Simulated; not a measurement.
Consider a periodic stack without vacuum, beta Si3N4 (0 0 1) on zinc-blende InP (1 1 1) (film strained to the substrate, started from cuts of the bulks and a machine-learned relaxation; slabs In12P12 and Si24N32, which can lie off the formulas): substrate slab In12P12, film Si24N32, surface cells [[-2, 1], [-1, -1]] and [[0, 1], [-1, 0]], film strained by -4.8 and -4.8 %, outermost planes In/P and NSi/NSi as cut, which need not be the usual terminations and can put a slab off its formula. Its start:

```xyz
80
Lattice="7.2995 0.0000 0.2258 3.6497 6.3215 0.1130 3.2393 2.8101 26.2216" Properties=species:S:1:pos:R:3 pbc="T T T"
In     7.9785     4.1980     1.3100
In     4.2514     2.0416     1.7159
In    11.6216     6.4494     1.6228
In     6.2041     2.0170     4.9989
In     6.1827     6.1657     4.9610
In     9.8074     4.1036     5.0178
In     8.3346     6.3358     8.4433
In     4.4177     4.0831     8.3408
In     8.3179     1.8403     8.4460
In     6.8291     4.1010    11.2405
In     2.8880     1.7317    12.0385
In    10.0189     6.4481    12.2388
P      6.6906     2.1870     2.3955
P      6.6700     6.2057     2.3694
P     10.2903     4.2674     2.4827
P      8.5932     6.2277     5.8713
P      4.8853     4.0979     5.7790
P      8.6143     1.9696     5.8744
P      7.0164     4.0939     8.7906
P      3.3074     1.9529     9.3448
P     10.6303     6.2169     9.6026
P      5.3415     2.4527    12.4095
P      5.4930     5.8032    13.1830
P      9.0446     4.1674    12.4321
Si     3.6466     1.9786    15.8904
Si     5.9897     3.0867    14.4731
Si     6.1728     5.6363    16.0687
Si    11.4282     7.0125    14.7988
Si     8.9602     3.3858    14.5769
Si     9.0955     5.9482    16.0617
N      7.5406     6.6192    16.0243
N      7.5637     2.3931    14.4111
N      5.2083     2.6913    15.9644
N      6.0694     4.8278    14.5043
N     12.1296     6.6787    16.3287
N      9.9345     6.2897    14.6028
N      2.9981     2.3832    14.3611
N      8.8282     4.2562    16.0708
Si     7.1857     8.3034    19.0639
Si     5.8700     3.0665    17.5345
Si     6.0372     5.6006    19.0693
Si    11.2899     7.0585    17.7688
Si     8.7916     3.4269    17.6059
Si     8.9474     5.9372    19.1329
N      7.3943     6.6179    19.0765
N      7.4293     2.4133    17.5950
N      5.0894     2.6798    19.0377
N      6.0278     4.7627    17.5519
N     11.9617     6.6086    19.2905
N      9.7747     6.2848    17.6484
N      2.9100     2.4705    17.4080
N      8.7646     4.2433    19.1451
Si     7.0805     8.2831    22.0765
Si     5.7642     3.0621    20.5911
Si     5.9265     5.6037    22.0724
Si    11.1867     7.0405    20.7729
Si     8.6848     3.4151    20.6680
Si     8.8455     5.9270    22.1490
N      7.2936     6.6020    22.0966
N      7.3225     2.4000    20.6921
N      4.9490     2.7300    22.1090
N      5.9291     4.7569    20.5752
N     11.8122     6.5595    22.3292
N      9.6511     6.3106    20.6773
N     10.0762     2.4313    20.6716
N      8.7254     4.2279    22.2214
Si     7.0266     8.2894    25.0317
Si     5.6465     3.0867    23.6804
Si     5.7821     5.6191    25.0704
Si    11.0673     7.0469    23.8360
Si     8.5887     3.3958    23.7643
Si     8.7336     5.8375    25.1175
N      7.1912     6.5952    25.3679
N     10.8483     8.7266    23.9112
N      8.3883     9.1943    25.2673
N      5.9447     4.7766    23.5889
N     11.6482     6.4673    25.3793
N      9.4723     6.4231    23.6873
N     13.5266     8.5748    23.7798
N      8.7557     4.1981    25.2776
```

The start was prepared with a machine-learned potential, and the result is one local minimum, with the in-plane cell held and forces under 0.04 eV/Å; the film can end far from its bulk form.

Level of theory: PBE (plane waves to 420 eV, PAW). No spin–orbit coupling; the runs are not spin-polarised; PBE gaps are too small against experiment. Its k-point mesh 4×4×1, Fermi–Dirac width 0.05 eV.

### Question
Predict the relaxed interface.

### Answer
The interface area is 46.2 Å² and the period is 26.02 Å. The heights between the nearest atoms of the two slabs at the two interfaces is 1.31 and 1.97 Å and the In–N contacts across the interfaces within 1.22 times the sum of covalent radii is 3, mean 2.34 Å. The In–Si contacts across the interfaces within 1.22 times the sum of covalent radii is 3, mean 2.90 Å. The P–Si contacts across the interfaces within 1.22 times the sum of covalent radii is 3, mean 2.30 Å, the N–P contacts across the interfaces within 1.22 times the sum of covalent radii is 1, mean 1.77 Å and the two interfaces comes out as unlike, so that offsets are their mean.
